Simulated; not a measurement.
# GaAs: alloy series

Consider GaAs in the zinc blende structure (space group F-43m, No. 216).

```
GaAs
1.0
    0.00000     2.82951     2.82951
    2.82951     0.00000     2.82951
    2.82951     2.82951     0.00000
As Ga
1 1
Direct
  0.75000   0.75000   0.75000
  0.00000   0.00000   0.00000
```

The other end (x = 1) is AlAs in the zinc blende structure (space group F-43m, No. 216): 22.84 Å³/atom, gap 1.34 eV (both with PBEsol).

Al replaces a fraction x of Ga; each row is one arrangement (x, atoms in the cell, starting space group or random), fully relaxed.

Levels (PAW): PBEsol (420 eV, no spin-orbit coupling); HSE06 (420 eV, no spin-orbit coupling).

Band gaps by level, all at the geometries relaxed with PBEsol:

```json
[
 {"case": "base", "PBEsol": "0.42 eV", "HSE06": "1.40 eV"},
 {"case": "x(Al) = 0.25, 8 atoms, Cm", "PBEsol": "0.68 eV", "HSE06": "1.62 eV"},
 {"case": "x(Al) = 0.25, 8 atoms, P-43m", "PBEsol": "0.75 eV", "HSE06": "1.69 eV"},
 {"case": "x(Al) = 0.333, 6 atoms, P3m1", "PBEsol": "0.72 eV", "HSE06": "1.67 eV"},
 {"case": "x(Al) = 0.5, 8 atoms, Cm", "PBEsol": "1.12 eV", "HSE06": "2.07 eV"},
 {"case": "x(Al) = 0.75, 8 atoms, P-4m2", "PBEsol": "1.33 eV", "HSE06": "2.07 eV"}
]
```

Single points use the geometry relaxed with PBEsol. HSE06 was sampled on its mesh, a few special points and the semilocal edge points, so its gap is an upper bound. These are small ordered cells, not random alloys; other orderings at the same x differ. Whether these cells are dynamically stable was not tested.
